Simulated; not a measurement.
Take MgTe in the zinc blende structure (space group F-43m, No. 216; a = 6.5094 Å) as the base. Axes: x, y, z lie along the cube axes.

All numbers come from DFT with PBE, PAW potentials and a 420 eV plane-wave cutoff, no SOC.

Strains are applied to the cell and any free atomic positions relax.

One change was made to it. Results:

The energy rises by 1.9 meV/atom; the band gap goes up by 0.05 eV, from 2.33 eV to 2.38 eV; the gap character is still direct at Γ; the electron mass remains 0.17 mₑ (at Γ); the shortest interatomic distance decreases by 0.019 Å (2.819 Å → 2.800 Å).

Q: Which change produced these results?
A. uniaxial strain ε_zz = −1.00 %
B. uniaxial strain ε_zz = −2.00 %
C. uniaxial strain ε_zz = +3.00 %

A: B, uniaxial strain ε_zz = −2.00 %. For comparison, the energy relative to the base in the other runs: uniaxial strain ε_zz = −1.00 % gives +0.5 meV/atom; uniaxial strain ε_zz = +3.00 % gives +4.3 meV/atom.

With Te present, leaving out spin-orbit coupling can change the band edges. Masses are band curvatures over ±0.01 Å⁻¹ around the edge. Stability against distortions was not tested. Labels are those of the standard path for the cell's own space group.
